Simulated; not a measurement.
Input and output of a self-consistent single point for KNbO₃ (P4mm, 5 atoms in the cell) (unnamed code).

Level of theory: HSE06, PAW files made with PBE (plane waves; the unnamed code).

```yaml
crystal:
  lattice:
    - [4.01297, 0.00000, 0.00000]
    - [0.00000, 4.01297, 0.00000]
    - [0.00000, 0.00000, 4.11029]
  atoms:
    - { symbol: K, position: [0.50000, 0.50000, 0.49995] }
    - { symbol: Nb, position: [0.00000, 0.00000, 0.01492] }
    - { symbol: O, position: [0.50000, 0.00000, 0.97414] }
    - { symbol: O, position: [0.00000, 0.50000, 0.97414] }
    - { symbol: O, position: [0.00000, 0.00000, 0.47165] }
```

Reference input (self-consistent single point, DFT, PBE0, plane waves, PAW files made with PBE): basis.ecutwfc = 30.9 Ry; kpoints.mp_grid.grid = 4 4 4; kpoints.mp_grid.shift = 0.5 0.5 0.5; hamiltonian.xc = pbe0; hamiltonian.pseudopotentials = {kind: paw} (the program's default PAW files); scf.occupations.method = fixed. This run's input differs from it in these lines:

Unnamed-code input:
```diff
@@ -17,3 +17,3 @@
 hamiltonian:
-  xc: pbe0
+  xc: hse06
   pseudopotentials: { paw: { folder: ./paw }, kind: paw }
```

Output (repeated stretches shortened):

```
   [... inner SCF lines left out ...]
SCF 1 stopped early in 6 iterations: F = -7797.628525 eV  dr2 = 3.38e-4
Functional: x = pbe(κ = 0.804, μ = 0.2195149727645171) + 0.25 (exact − pbe) at short range (hse, ω = 0.20786987370883472 Å⁻¹), c = pbe(β = 0.06672455060314922); HSE06 as pw.x's `hse` composes it (authors' and Libxc's form: `xc: wpbeh`)
Exchange kernel: α = 0.2500, screened, ω = 0.2079 Å⁻¹, Wigner–Seitz truncation, v(0) = 1035.7685 eV·Å³, q-mesh 4×4×4, nearest image of the exchange supercell L = 16.05 Å, pair-density grid 20×20×20, without the augmentation charges, whose exchange [...]
   [... lines left out ...]
hybrid outer 2: dexx = +1.219e-6 eV, tail = 2.64e-8 eV, Δε = 3.37e-3 eV (about 8.38e-5 eV left of the loop's levels), ΔF = 2.17e-2 eV/Å (tail 2.32e-3)
Exchange kernel: α = 0.2500, screened, ω = 0.2079 Å⁻¹, Wigner–Seitz truncation, v(0) = 1035.7685 eV·Å³, q-mesh 4×4×4, nearest image of the exchange supercell L = 16.05 Å, pair-density grid 20×20×20, without the augmentation charges, whose exchange [...]
SCF 4 converged in 2 iterations: F = -7799.877924 eV  dr2 = 4.29e-10
hybrid outer 3: dexx = +1.061e-9 eV, tail = 9.17e-10 eV, Δε = 7.40e-5 eV (about 1.46e-5 eV left of the loop's levels), ΔF = 2.68e-4 eV/Å (tail 4.78e-4)
hybrid SCF converged: 3 outer / 16 inner (+6 warm-up), last move |dexx| = 1.06e-9 eV, tail = 9.17e-10 eV
Stability not checked (fock_operator)
Free energy (F): -7799.877924 eV
Frozen-core exchange: fock
Internal energy: -7799.877924 eV  (E = F + TS)
E sigma→0 (E₀):  -7799.877924 eV
Fermi energy:    6.727342 eV
--- Forces (eV/Å), atoms counted from 1 ---
  atom   1  K     -0.00000000    -0.00000000     0.00000319
  atom   2  Nb     0.00000000    -0.00000000     0.51150768
  atom   3  O      0.00000000     0.00000000     0.18851239
  atom   4  O      0.00000000     0.00000000     0.18851239
  atom   5  O     -0.00000000    -0.00000000    -0.88856732
--- Stress (GPa, compression-positive) ---
       -6.413494       0.000000      -0.000000
        0.000000      -6.413494       0.000000
       -0.000000       0.000000      -6.622779
  P = ⅓ Tr σ = -6.4833 GPa (-64.833 kbar)
  The stress holds the Pulay correction. Without it, at fixed plane waves, as pw.x and ABINIT print it: P = -6.6777 GPa
```

The run converged, with 22 iterations in all over 4 SCF loops. Against the reference run the pressure goes from -6.59 to -6.48 GPa, the largest force moves little (0.894 to 0.889 eV/Å) and the gap on the mesh goes from 4.599 to 3.845 eV.

The starting cell comes from a database of computed structures (which also holds hypothetical and non-ambient phases and stackings), without a prior relaxation at this level. With a pressure of about -6 GPa the cell is away from its equilibrium volume at this level. The unnamed code's pressure includes its estimate of the finite-basis (Pulay) stress. The shifted mesh does not hold Γ, so a gap read on it misses any band edge there.

Cost on one core of a shared machine: roughly 60 s.
